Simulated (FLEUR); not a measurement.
Worked example: self-consistent single point of Cs (Im-3m, 1 atom in the cell) in FLEUR.

Method: PBE, all-electron FLAPW (FLEUR), scalar-relativistic valence with spin-orbit coupling in second variation (FLEUR).

```
CELL_PARAMETERS angstrom
     -3.15975     3.15975     3.15975
      3.15975    -3.15975     3.15975
      3.15975     3.15975    -3.15975
ATOMIC_POSITIONS crystal
  Cs 0.00000 0.00000 0.00000
```

Reference input (self-consistent single point, DFT, PBE, all-electron FLAPW (FLEUR), scalar-relativistic valence): Kmax = 3.8 1/bohr; GmaxXC = 11.4 1/bohr; xcFunctional = pbe; jspins = 1; l_soc = F; mode = hist; fermiSmearingEnergy = 0.00183747 Htr; mesh (inpgen div1-3) = 6 6 6; inpgen gamma flag = true; Gmax = 11.4 1/bohr; numbands = 0; maxIterBroyd = 15. This run's input differs from it in these lines:

```diff
@@ -14,2 +14,3 @@
 &kpt div1=6 div2=6 div3=6 gamma=t /
+&soc 0.0 0.0 /
 &end /
@@ -27,5 +28,5 @@
       <magnetism jspins="1"/>
-      <soc l_soc="F" theta="0.0" phi="0.0" spav="F"/>
+      <soc l_soc="T" theta="0.0" phi="0.0" spav="F"/>
       <expertModes spex="0" secvar="F"/>
-      <geometryOptimization l_f="T" forcealpha="1.0" forcemix="BFGS" epsdisp="0.00001" epsforce="0.00001"/>
+      <geometryOptimization l_f="F" forcealpha="1.0" forcemix="BFGS" epsdisp="0.00001" epsforce="0.00001"/>
       <ldaU l_linMix="F" mixParam="0.05" spinf="1.0"/>
```

Output, abridged:

```
 Iteration:     1   Distance:       1.59334627 me/bohr^3
 Iteration:     2   Distance:       1.50073738 me/bohr^3
 Iteration:     3   Distance:       0.40535661 me/bohr^3
 Iteration:     4   Distance:       0.24725828 me/bohr^3
 Iteration:     5   Distance:       0.08997593 me/bohr^3
   [... 71 lines left out ...]
 Iteration:    77   Distance:       0.00003794 me/bohr^3
 Iteration:    78   Distance:       0.00003804 me/bohr^3
 Iteration:    79   Distance:       0.00003804 me/bohr^3
 Iteration:    80   Distance:       0.00003804 me/bohr^3
 Run finished successfully
 Stop message:
   all done

[file out, last iteration]
             iter=     80
[...]
          total density-effective poten   -1.3086549161E+04
          total charge density-energy d   -1.9270189108E+02
 Updated energy parameters for spin:           1
[...]
 fermi energy and band-weighting factors:

[...]
FERMIE:
   [... lines left out ...]
          first approx. to ef    (T=0)  :   0.064982 htr   (energy of the highest occ. eigenvalue)
FERHIS:  Fermi-Energy by histogram:
          bandgap                     :   0.000000 htr
          charge neutrality (T=0)     :   0.055556    (zero if the highest occ. eigenvalue is "entirely" occupied)
     EF_NEWTON:  Adjust Fermi-Energy by Newton-Method.
 Direct bandgap for spin            1 :    5.1233745463447146E-002  Htr
   [... lines left out ...]
          density-effective potential i   -13086.5491613573
          charge density-ex.-corr.energ     -192.7018910767
 ---->    total energy=                    -7790.2927993239 htr
 ---->    (input%tkb*entropy) TS=              0.0006579377 htr
 ---->    free energy=                     -7790.2934572616 htr
      extrapolation for T->0
 ---->    total electron energy=           -7790.2931282927 htr
 ***** TOTAL FORCES ON ATOMS *****
 TOTAL FORCE FOR ATOM TYPE=  1  X=  0.000   Y=  0.000   Z=  0.000
                       FX_TOT= 0.000000 FY_TOT= 0.000000 FZ_TOT= 0.000000
No new postions, force convergence required= 0.00001; max force distance= 0.00000
---->    distance of charge densities for spin  1                 it=   80:     0.000038 me/bohr**3
GENERALIZED ANDERSON MIXING: alpha=   0.05000 History-length=9
     ******* it= 80  is completed********
```

The run ended unconverged after 80 iterations. 

The starting cell comes from a database of computed structures (which also holds hypothetical and non-ambient phases and stackings), without a prior relaxation at this level. Its lattice was rescaled by a random factor within 2.5 % of one. Values depend on the basis (sphere radii, cutoffs, local orbitals), which need not be converged.

Cost on one core of a shared machine: roughly 10 min.
